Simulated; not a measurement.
A self-consistent single point of bcc Fe with every other close-packed plane of atoms taken out (1 atom in the cell) with the unnamed code.

Computed with PBE (plane waves, PAW; the unnamed code).

The change in words: 2 x 1 x 1 supercell, one Fe atom taken out, nothing relaxed; kpoints.mp_grid.grid: 16 16 16 → 8 16 16. Reference geometry:
```xyz
1
Lattice="-1.4307 1.4307 1.4307 1.4307 -1.4307 1.4307 1.4307 1.4307 -1.4307" Properties=species:S:1:pos:R:3 pbc="T T T"
Fe     0.0000     0.0000     0.0000
```
Moments meant for the start (each program seeds them in its own way; μB, in the order of the atoms Fe): 2.5.

Reference input (self-consistent single point, DFT, PBE, plane waves, default PAW files): basis.ecutwfc = 420 eV; kpoints.mp_grid.grid = 16 16 16; hamiltonian.xc = pbe; hamiltonian.pseudopotentials = {kind: paw} (the program's default PAW files); magnetization.spin_polarized = true; scf.occupations.method = gaussian; scf.occupations.width = 0.1 eV. This run's input differs from it in these lines:

Unnamed-code input:
```diff
@@ -2,3 +2,3 @@
   lattice:
-    - [-1.43069500, 1.43069500, 1.43069500]
+    - [-2.86139000, 2.86139000, 2.86139000]
     - [1.43069500, -1.43069500, 1.43069500]
@@ -6,3 +6,3 @@
   atoms:
-    - { symbol: Fe, position: [0.00000000, 0.00000000, 0.00000000], spin: 2.5 }
+    - { symbol: Fe, position: [0.50000000, 0.00000000, 0.00000000], spin: 2.5 }
 basis:
@@ -10,3 +10,3 @@
 kpoints:
-  mp_grid: { grid: [16, 16, 16] }
+  mp_grid: { grid: [8, 16, 16] }
 hamiltonian:
```

The program printed (abridged):

```
SCF iter   1: F=—  HF=-4478.575613 eV  |F-HF|=—  |Δ(HF+E_count)|=         —  Δρ=7.61e-2 (↑5.88e-2 ↓7.61e-2)  dr2=4.01e-1  dr2_m=9.26e-1  M=3.033 μB ∫|m|=3.075 μB  β_m=0.30  ethr=2.50e-3  ⟨swp⟩=1.0  Hψ=58614  notcnv=0
Mixer restart at iter 1: flushing history
all-band conjugate gradients solve this SCF's bands
preconditioner: auto → none
   [... lines left out ...]
SCF iter   8: F=—  HF=-4478.946560 eV  |F-HF|=—  |Δ(HF+E_count)|=   1.32e-6  Δρ=2.06e-5 (↑2.06e-5 ↓8.68e-6)  dr2=7.10e-8  dr2_m=2.42e-8  M=2.963 μB ∫|m|=3.065 μB  β_m=0.90  ethr=4.21e-9  ⟨swp⟩=2.0  Hψ=14724  notcnv=0  defer=732
SCF iter   9: F=-4478.946560 eV  HF=-4478.946560 eV  |F-HF|=2.50e-8  |Δ(HF+E_count)|=   1.53e-8  Δρ=7.29e-6 (↑7.29e-6 ↓5.33e-6)  dr2=2.80e-8  dr2_m=1.02e-9  M=2.963 μB ∫|m|=3.065 μB  ethr=4.44e-10  ⟨swp⟩=4.7  Hψ=35622  notcnv=0
SCF 1 converged in 9 iterations: F = -4478.946560 eV  dr2 = 2.80e-8
Magnetization: 2.9626 μB (9.4813 up, 6.5187 down)
Absolute magnetization: 3.0646 μB (∫|ρ↑−ρ↓|, with the PAW one-centre terms)
Spin contamination: 0.0668 ħ² per cell (⟨S²⟩ above its minimum at these occupations)
Per-site moments (μB) at R_I (Å): [(2.91337161274411, 1.0221900274305864)]
Free energy (F): -4478.946560 eV
Internal energy: -4478.940525 eV  (E = F + TS)
E sigma→0 (E₀):  -4478.943543 eV
Entropy (-TS):   -0.006034 eV (-6.034 meV/atom)
Fermi energy:    7.092956 eV
--- Forces (eV/Å), atoms counted from 1 ---
  atom   1  Fe     0.00000000     0.00000000    -0.00000000
--- Stress (GPa, compression-positive) ---
      -14.338470       0.000000      -0.000000
        0.000000      -6.822219       0.378879
       -0.000000       0.378879      -6.822219
  P = ⅓ Tr σ = -9.3276 GPa (-93.276 kbar)
  The stress holds the Pulay correction. Without it, at fixed plane waves, as pw.x and ABINIT print it: P = -9.3710 GPa
```

The run converged in 9 iterations. Against the reference run the free energy goes up by 1.53 eV/atom and the size of the net moment goes from 2.25 to 2.96 μB/atom. The small cell repeats the missing atom so densely that whole planes are empty: these changes are those of bcc iron pulled apart into flat sheets of atoms, and say nothing of the formation energy or moments of a lone vacancy.

The starting cell has typed, rounded lattice constants, without a prior relaxation at this level. Its lattice was rescaled by up to half a per cent. With one magnetic atom in the cell only a parallel order is possible.
